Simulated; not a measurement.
Start of a relaxation of Ni, three planes-slab on fcc Rh, six planes-slab (a run towards one local minimum of the spacing) (facing atoms over hollows or bridges; layers strained to one cell; started ferromagnetic):

```xyz
9
Lattice="2.6655 0.0000 0.0000 -1.3327 2.3084 0.0000 0.0000 0.0000 35.2320" Properties=species:S:1:pos:R:3 pbc="T T T"
Rh     0.0000     1.5389     9.0000
Rh     1.3327     0.7695    11.1964
Rh     0.0000     0.0000    13.3928
Rh     0.0000     1.5389    15.5892
Rh     1.3327     0.7695    17.7856
Rh     0.0000     0.0000    19.9820
Ni     1.3327     0.7695    22.2320
Ni     0.0000     0.0000    24.2320
Ni     0.0000     1.5389    26.2320
```
Starting moments (μB, in the order of the record's atoms Rh Rh Rh Rh Rh Rh Ni Ni Ni): 0.0 0.0 0.0 0.0 0.0 0.0 0.7 0.7 0.7.

The numbers are results of PBE+D3(BJ) (plane waves to 420 eV, PAW), not measurements. Scalar-relativistic, without spin–orbit coupling. Its k-point mesh 18×18×1, Fermi–Dirac width 0.05 eV. A dipole correction is on.

Held fixed: the whole cell; x and y of atoms 8, 9 are held; free forces relaxed under 0.012 eV/Å.

### Question
What does it relax into, and how much energy is released?

### Answer
The energy falls by 0.150 eV, and the end has space group P3m1, which the start had and the run cannot lower; the largest move of an atom within the cell is 0.300 Å (Ni9).

```xyz
9
Lattice="2.6655 0.0000 0.0000 -1.3327 2.3084 0.0000 0.0000 0.0000 35.2320" Properties=species:S:1:pos:R:3 pbc="T T T"
Rh     0.0000     1.5389     9.1160
Rh     1.3327     0.7695    11.2917
Rh     0.0000     0.0000    13.4745
Rh     0.0000     1.5389    15.6854
Rh     1.3327     0.7695    17.8801
Rh     0.0000     0.0000    20.0766
Ni     1.3327     0.7695    22.1392
Ni     0.0000     0.0000    24.0467
Ni     0.0000     1.5389    25.9318
```
Starting moments (μB, in the order of the record's atoms Rh Rh Rh Rh Rh Rh Ni Ni Ni): 0.0 0.0 0.0 0.0 0.0 0.0 0.7 0.7 0.7.
